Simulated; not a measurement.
# Formation energy of BaTiO3 (R3m) from the elements: levels of theory

Subject: the formation energy of BaTiO3 (R3m) from the elements. Reaction: Ti (hcp) + Ba (bcc) + 3/2 O2 (gas) → BaTiO3 (R3m). The sign is products less reactants. The value is per atom of the solid.

BaTiO3 (R3m), 5 atoms in the cell; spin state with PBE: run without spin. Conventional cell: a = 5.726 Å, b = 5.726 Å, c = 7.069 Å, α = 90.00°, β = 90.00°, γ = 120.00°.

Setting: static, neutral cells (PAW) whose structures rest at the PBE level. The program runs with its default PAW set. Other levels take these structures, unless marked own geometry. The lattices are those relaxed with PBE, so at other levels the solids can be strained, which adds to the spread. A dispersion term (D3(BJ), or D4 for r2SCAN) was computed beside these levels and is taken off wherever the name lacks it. The PAW files were made for PBE and serve at the other functionals too. Space groups of crystals are read within 0.01 Å. Spin-orbit coupling is left out.

| Method | value (eV/atom) |
|---|---|
| LDA | [?] |
| PBEsol | [?] |
| r2SCAN+D4 | -3.46 |
| r2SCAN (own geometry) | -3.41 |

### Question
Some entries are withheld; supply them.

### Answer

- LDA, value (eV/atom): -3.50
- PBEsol, value (eV/atom): -3.22

The levels shown span 0.28 eV/atom, from LDA (-3.50) to PBEsol (-3.22).

Rough cost of one single point on BaTiO3 (R3m), against PBEsol's on the same shared machine and with each level's own mesh and cutoff: r2SCAN about 2 times.
